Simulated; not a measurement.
MgSe under load (space group I4/mmm), the program with r2SCAN with spin-orbit coupling, rigid bands. Condition of this run: uniaxial stress zz = -2 GPa (compression positive) (the target of the relaxation). Band gap 2.24 eV, N_c = 9.50e18 cm⁻³ and N_v = 1.75e19 cm⁻³ at 300 K, conductivity masses along z (a = (0.00, 2.72, 2.79) Å; b = (2.72, 0.00, 2.79) Å; c = (2.72, 2.72, 0.00) Å) of 0.265 mₑ (electrons) and 0.646 mₑ (holes). Take k_BT = 0.02585 eV.

**Question.** What thermal injection velocity √(2k_BT/πm) limits a ballistic channel along the direction named?

**Answer.** 1.05e7 cm/s for electrons and 6.69e6 cm/s for holes, a ratio of √(m_h/m_e) = 1.56, for dilute carriers.

**Question.** A film of it is 2 nm thick, with its normal along the direction named. Estimate the confinement energies in an infinite well.

**Answer.** ħ²π²/(2m t²) = 0.376 eV·nm²/(m/mₑ × t²) gives 355 meV for electrons and 146 meV for holes, so the gap would widen to about 2.74 eV. Finite barriers and nonparabolic bands lower this, and with several valleys or bands the heaviest mass along the normal sets the lowest level, not this average.

**Question.** What built-in voltage has an abrupt junction with N_A = 1e17 and N_D = 1e18 cm⁻³, all dopants ionised?

**Answer.** V_bi = E_g/e − (k_BT/e) ln(N_c N_v/(N_A N_D)) = 2.24 − 0.02585 × 7.42 = 2.05 V, for the computed gap.

Rigid bands with the computed gap; masses take one relaxation time for all states.
